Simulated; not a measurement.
CdSiP2 (model structure, started from the chalcopyrite type, I-42d, No. 122, 8 atoms in the cell) was calculated with PBEsol (plane waves, PAW).

Numerical settings: plane-wave cutoff 520 eV, 10×10×10 k mesh, Fermi–Dirac smearing 0.01 eV, scalar-relativistic PAW data made under PBE.

Cell (relaxed at this level):

```cif
data_Cd4P8Si4
_chemical_formula_sum 'Cd4 Si4 P8'
_space_group_name_H-M_alt 'I-42d'
_space_group_IT_number 122
_space_group_name_Hall 'I -4 2bw'
_cell_length_a 5.64433
_cell_length_b 5.64433
_cell_length_c 10.49996
_cell_angle_alpha 90.000
_cell_angle_beta 90.000
_cell_angle_gamma 90.000
loop_
_atom_site_label
_atom_site_type_symbol
_atom_site_symmetry_multiplicity
_atom_site_Wyckoff_symbol
_atom_site_fract_x
_atom_site_fract_y
_atom_site_fract_z
_atom_site_occupancy
Cd1 Cd 4 a 0.00000 0.00000 0.00000 1
Si1 Si 4 b 0.00000 0.00000 0.50000 1
P1 P 8 d 0.25000 0.20731 0.37500 1
```
(The calculation used a cell of 8 atoms; values per cell refer to that cell.)

Question: Estimate the band gap and bulk modulus B0 that the calculation returns.

Answer: 
- band gap: 1.24 eV (on the SCF k mesh)
- bulk modulus B0: 82.9 GPa

Note: the bulk modulus is −V dP/dV from two relaxed cells at ±2 % in volume; the relaxation could raise the start's symmetry but not lower it, so the cell can be a saddle point.

Spin–orbit coupling is not included.

The computed numbers hold no vibrational or temperature effects.

A model structure was made by putting elements into a prototype or built by hand; it is no filed structure, need not be a known phase, and can be a saddle point held by its symmetry.
